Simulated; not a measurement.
# SiC, pressure series

Base system: SiC (space group Pnma, No. 62; a = 5.875 Å, b = 3.141 Å, c = 5.197 Å).

Cell and atoms are relaxed at each pressure.

Level of theory: PBE (PAW, no spin-orbit coupling).

Notes on the quantities. band gap:  (an upper bound: an edge found on the path is not a true extremum).

| variant | width of the top valence band | smallest direct gap | band gap | shortest interatomic distance |
|---|---|---|---|---|
| base | 2.11 eV | 3.05 eV | 2.54 eV | 184.0 pm |
| P = −2 GPa | 2.12 eV | – | 2.50 eV | 184.8 pm |
| P = −1 GPa | 2.12 eV | 3.02 eV | 2.52 eV | 184.4 pm |
| P = 0.3 GPa | 2.11 eV | 3.05 eV | 2.55 eV | 183.9 pm |
| P = 0.7 GPa | 2.11 eV | ? | 2.56 eV | ? |
| P = 1.5 GPa | 2.10 eV | 3.08 eV | ? | 183.4 pm |
| P = 3 GPa | 2.09 eV | 3.12 eV | 2.62 eV | 182.8 pm |
| P = 5 GPa | 2.06 eV | 3.18 eV | 2.69 eV | 182.1 pm |
| P = 7.5 GPa | 2.01 eV | 3.25 eV | 2.80 eV | 181.3 pm |
| P = 10 GPa | ? | 3.32 eV | 2.84 eV | 180.6 pm |

What belongs in the blanks?


- P = 0.7 GPa, smallest direct gap: 3.06 eV
- P = 0.7 GPa, shortest interatomic distance: 183.7 pm
- P = 1.5 GPa, band gap: 2.58 eV
- P = 10 GPa, width of the top valence band: 2.04 eV

Relaxations can't break the symmetry they start with, and stability was not tested. The base is a generated model structure; SiC need not exist in this form. This is not the ambient-pressure structure of SiC.
